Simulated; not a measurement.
Worked sum: surface energy of the CaO(100) slab with H2O, the mean of its two faces, with the listed reservoirs for the atoms in excess

Consider the surface energy of the CaO(100) slab with H2O, the mean of its two faces, with the listed reservoirs for the atoms in excess. Reaction: 16 CaO (rock salt) + H2O (gas) → cell A.

A: a slab of CaO (rock salt, Fm-3m) cut along (100), 35 atoms, oblique cell of 6.76 × 9.57 Å (45.8 Å²), symmetry P2, 10.4 Å thick under 16 Å of vacuum, in-plane vectors held at the crystal's; planes from bottom to top: Ca4O4 × 4 | H2 | O, its two faces unlike (dipole correction applied); added, foreign or displaced atoms, above the top plane: H2O with no bond to the solid, its nearest contact O···Ca 3.34 Å; spin state with PBE: run without spin.

Setting: static, neutral cells (PAW) whose structures rest at the PBE+D3(BJ) level. The program runs with its default PAW set. Other levels take these structures. The lattices are those relaxed with PBE+D3(BJ), so at other levels the solids can be strained, which adds to the spread. Larger cells are relaxed from a start prepared with the learned potential CHGNet, on a coarser mesh till forces fall under 0.03 eV/Å, which some starts already meet. A dispersion term (D3(BJ), or D4 for r2SCAN) was computed beside these levels and is taken off wherever the name lacks it. Cell A has symmetry P2 and got no random move, so less symmetric positions, which may lie lower, weren't tried.

Total energies of the cells in eV, at zero smearing width. They compare only within one column; the weights balance every element.

```
cell                       atoms  weight           PBE          RPBE
-------------------------  -----  ------  ------------  ------------
A: CaO(100) slab with H2O     35      +1  -38799.15194  -38896.95898
CaO (rock salt)                8      −4   -9550.85770   -9574.55295
H2O (gas)                      3      −1    -599.22149    -601.38341
```

PBE: (-38799.15194) − 4 × (-9550.85770) − (-599.22149) = 3.5003 eV; dividing by 2 × 45.761 Å² and converting at 16.022 J/m² per eV/Å² gives 0.61 J/m².

RPBE: (-38896.95898) − 4 × (-9574.55295) − (-601.38341) = 2.6362 eV; dividing by 2 × 45.761 Å² and converting at 16.022 J/m² per eV/Å² gives 0.46 J/m².
